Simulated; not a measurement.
The reference is SnSe2 in the CdI2 type structure (space group P-3m1, No. 164; a = 3.794 Å, c = 5.744 Å; layered, stacked along the Cartesian z axis).

Now apply this change: the layers are restacked (one layer a cell, next layer shifted by 2(a₁+a₂)/3, start R-3m; shifts [u, v] are in units of the layer's in-plane vectors (at 120° in hexagonal layers), while a₁, a₂ are such vectors taken at 60°) and relaxed.

Levels (PAW): PBEsol-D3(BJ) (420 eV, scalar-relativistic without spin-orbit coupling); r2SCAN (500 eV, no spin-orbit coupling); HSE06 (420 eV, without spin-orbit coupling).

At the geometry relaxed with PBEsol-D3(BJ), these levels gave the following band gaps, in shuffled order: (a) 0.54 eV, (b) 0.86 eV, (c) 1.20 eV.

Task: Match each gap to its level.

Result: (a) PBEsol-D3(BJ); (b) r2SCAN; (c) HSE06.

Single points use the geometry relaxed with PBEsol-D3(BJ). HSE06 gaps are upper bounds (no full band path). Stability against distortions was not tested. All final runs are without spin polarisation.
